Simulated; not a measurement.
For C11b WSi2, LDA (PAW) gives:

lattice parameter a: 3.185 Å
lattice parameter c: 7.772 Å
bulk modulus: 238 GPa
cohesive energy: 7.36 eV/atom

What does r²SCAN-D4 (PAW) give for the same quantities?


- lattice constant a: 3.202 Å (grows by 0.5 %)
- lattice parameter c: 7.787 Å (rises by 0.2 %)
- bulk modulus: 238 GPa (is nearly the same)
- cohesive energy: 6.27 eV/atom (falls by 1.09 eV/atom)

For comparison: lattice constant a 3.214 Å (measured, temperature not stated, not corrected to a static lattice; as tabulated in Pavlosiuk et al. (2022), arXiv:2202.05362); lattice parameter c 7.831 Å (measured, temperature not stated, no zero-point or thermal correction; as tabulated in Pavlosiuk et al. (2022), arXiv:2202.05362).

Changes are worked out from the printed values.

Unless a cell is named, each level is at its own relaxed cell (LDA 13.14, r²SCAN-D4 13.31 Å³/atom).

Levels without +SOC leave out spin–orbit coupling, which shifts energies and cells of such heavy elements.

The program's density-functional and Hartree–Fock values are scalar-relativistic unless marked +SOC, with PAW data made under PBE.
